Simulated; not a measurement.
# Rutile NiF2

Method: PBE (PAW).

Run with plane-wave cutoff 520 eV, 8×8×12 k mesh (along the axes of the cell as run), Fermi–Dirac smearing 0.01 eV, spin-polarised with parallel moments, scalar-relativistic PAW data made under PBE.

Cell (relaxed at this level):

```
CELL_PARAMETERS angstrom
      4.71304     0.00000     0.00000
      0.00000     4.71304     0.00000
      0.00000     0.00000     3.12267
ATOMIC_POSITIONS crystal
  Ni 0.00000 0.00000 0.00000
  Ni 0.50000 0.50000 0.50000
  F  0.30450 0.30450 0.00000
  F  0.80450 0.19550 0.50000
  F  0.19550 0.80450 0.50000
  F  0.69550 0.69550 0.00000
```
Starting moments (μB, in the order of the record's atoms Ni Ni F F F F): 2.0 2.0 0.0 0.0 0.0 0.0.

| Item | Value |
|---|---|
| bulk modulus | 105 GPa |
| band gap | 0.78 eV (direct) |
| pressure derivative B′ of the bulk modulus | 5.3 |

Note: the magnetic order was assumed, not searched for or taken from measurement; without U or exact exchange, gaps and moments of open d shells tend to come out too small; the bulk modulus comes from volumes at which shape and atoms were relaxed.
